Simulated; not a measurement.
The starting structures come from a database of crystals and need not be the phases stable at ambient conditions.

# Evanescent states of CsGeBr$_{3}$ (R3m, not sure to be the ambient phase, 5 atoms a cell, 36.4 Å³ an atom) along the normal of (001)

All values below come from r2SCAN (plane waves, PAW).

The gap is the functional's own, uncorrected, and κ follows it; spin-orbit coupling is left out.

Energies count from the valence-band top; κ is the least over a 6×6 mesh across the current.

```
E (eV)  κ (1/Å)  where
------  -------  -----
0.04      0.042      Γ
0.14      0.070      Γ
0.23      0.087      Γ
0.32      0.099      Γ
0.41          …      Γ
0.49          …      Γ
0.58          …      Γ
0.68          …      Γ
0.77          …      Γ
0.85          …      Γ
0.94          …      Γ
1.03          …      Γ
1.12          …      Γ
1.22      0.094      Γ
1.30      0.080      Γ
1.40      0.058      Γ
1.49      0.006      Γ
```

### Question
Some entries are withheld; supply them.

### Answer

- 0.41, κ (1/Å): 0.108
- 0.49, κ (1/Å): 0.115
- 0.58, κ (1/Å): 0.119
- 0.68, κ (1/Å): 0.121
- 0.77, κ (1/Å): 0.121
- 0.85, κ (1/Å): 0.120
- 0.94, κ (1/Å): 0.117
- 1.03, κ (1/Å): 0.112
- 1.12, κ (1/Å): 0.104
